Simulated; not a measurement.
## Rock-salt CdS (high-pressure phase, relaxed at zero pressure): properties by level of theory

| level (code) | lattice constant a (Å) | enthalpy of formation (eV/atom) |
|---|---|---|
| LDA | 5.339 | -0.562 |
| PBE-D4 | 5.424 | -0.604 |
| rVV10 | 5.524 | -0.580 |

Caveats: the relaxation could not lower the start's symmetry, so the cell can be a saddle point above a distorted one (PBE-D4). The program's density-functional and Hartree–Fock values are scalar-relativistic unless marked +SOC, with PAW data made under PBE.

Static lattice: no zero-point or thermal effects.

Rock salt is the high-pressure phase of CdS; at ambient pressure the stable phase is wurtzite, so these enthalpies of formation aren't those of the ground state.

The program is an electronic-structure code.
